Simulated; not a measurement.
## LiCl, thickness series

Start from LiCl in the rock salt structure (space group Fm-3m, No. 225).

```
LiCl
1.0
    0.00000     2.57520     2.57520
    2.57520     0.00000     2.57520
    2.57520     2.57520     0.00000
Cl Li
1 1
Direct
  0.00000   0.00000   0.00000
  0.50000   0.50000   0.50000
```

Cartesian axes are those of the cell as printed.

Free-standing slabs (2 atom(s) a layer) normal to the z axis with 15 Å of vacuum; in-plane cell held at bulk.

Computed with PBE, PAW, 420 eV (spin-orbit coupling left out).

Notes on the quantities. layer's space group: with vacuum; excess energy per area of both faces: slab less bulk energy over the cell's area: twice a surface energy.

| case | band gap | gap character | layer's space group | excess energy per area of both faces | thickness between the outermost nuclei |
|---|---|---|---|---|---|
| base | 6.26 eV | – | – | – | – |
| 1 layer | 5.24 eV | indirect, X → Γ | P4/mmm (No. 123) | – | – |
| 2 layers | 5.77 eV | indirect, Γ–X (73 % along) → Γ | P4/nmm (No. 129) | 0.21 J/m² | 2.70 Å |
| 3 layers | … | indirect, X → Γ | P4/mmm (No. 123) | 0.26 J/m² | 5.24 Å |
| 4 layers | 5.85 eV | indirect, X → Γ | P4/nmm (No. 129) | 0.24 J/m² | 7.84 Å |
| 5 layers | 5.86 eV | indirect, X → Γ | P4/mmm (No. 123) | 0.25 J/m² | 10.40 Å |
| 6 layers | … | indirect, X → Γ | P4/nmm (No. 129) | 0.25 J/m² | 12.98 Å |
| 7 layers | 5.89 eV | indirect, X → Γ | P4/mmm (No. 123) | 0.25 J/m² | 15.55 Å |

Fill in the withheld entries from the trend.


- 3 layers, band gap: 5.75 eV
- 6 layers, band gap: 5.88 eV

The excess energy carries the mismatch between the slab's and the bulk's meshes. No phonon test of stability was made. k-point labels follow each cell's own Brillouin zone.
